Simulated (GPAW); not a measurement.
GPAW run on Sc (P-3m1, 2 atoms in the cell): self-consistent single point.

Method of the run: PBE, GPAW PAW datasets PBE (gpaw-data 1.0.1) (plane waves; GPAW 25.7.0).

```
Sc
1.0
    1.65996    -2.87514     0.00000
    1.65996     2.87514     0.00000
    0.00000     0.00000     5.28581
Sc
2
Direct
  0.33333   0.66667   0.25946
  0.66667   0.33333   0.75000
```

Reference input (self-consistent single point, DFT PBE, plane waves, GPAW PAW datasets PBE (gpaw-data 1.0.1)): mode = pw; ecut = 850 eV; xc = PBE; kpts = 5 5 3; mesh shift (steps) = 0 0 0; occupations.name = fermi-dirac; occupations.width = 0.1 eV; nbands = -10; convergence.forces = 0.001 eV/Å; symmetry.symmorphic = false; symmetry.tolerance = 0.0005; maxiter = 120. This run's input differs from it in these lines:

```diff
@@ -16,3 +16,3 @@
             occupations=FermiDirac(0.1),
-            nbands=-10,
+            nbands=11,
             convergence={'forces': 0.001},
```

Output (repeated stretches shortened):

```
     iter     time        total  log10-change:
                         energy   eigst   dens  force
iter:   1 --:--:--    -9.095376
iter:   2 --:--:--    -9.121701   +0.17  -1.50
iter:   3 --:--:--    -8.984923   +0.38  -1.52
iter:   4 --:--:--    -9.051818   +0.08  -1.82
iter:   5 --:--:--    -9.150602   -0.15  -2.23
iter:   6 --:--:--    -9.077070   -0.34  -1.97
iter:   7 --:--:--    -9.070217   -0.37  -2.15
iter:   8 --:--:--    -9.066368c  -0.83  -2.22
iter:   9 --:--:--    -9.060097c  -1.49  -2.28
iter:  10 --:--:--    -9.065287c  -1.59  -2.45
iter:  11 --:--:--    -9.068601c  -1.42  -2.32
iter:  12 --:--:--    -9.061573c  -2.00  -2.58
   [... lines left out ...]
iter: 120 --:--:--    -9.065193c  -4.44  -5.09c

Did not converge!

Here are some tips:

1) Make sure the geometry and spin-state is physically sound.
2) Use less aggressive density mixing.
3) Solve the eigenvalue problem more accurately at each scf-step.
4) Use a smoother distribution function for the occupation numbers.
5) Try adding more empty states.
6) Use enough k-points.
7) Don't let your structure optimization algorithm take too large steps.
8) Solve the Poisson equation more accurately.
9) Better initial guess for the wave functions.

See details here:

    https://gpaw.readthedocs.io/documentation/convergence.html
Traceback (most recent call last):
   [... frames left out ...]
gpaw.KohnShamConvergenceError: Did not converge!  See text output for help.
```

The run ended unconverged after 120 iterations. 

The starting cell has typed, rounded lattice constants, without a prior relaxation at this level. Its lattice was rescaled by up to half a per cent. One atom was moved a little off its site on purpose.

Cost on one core of a shared machine: roughly 80 s.
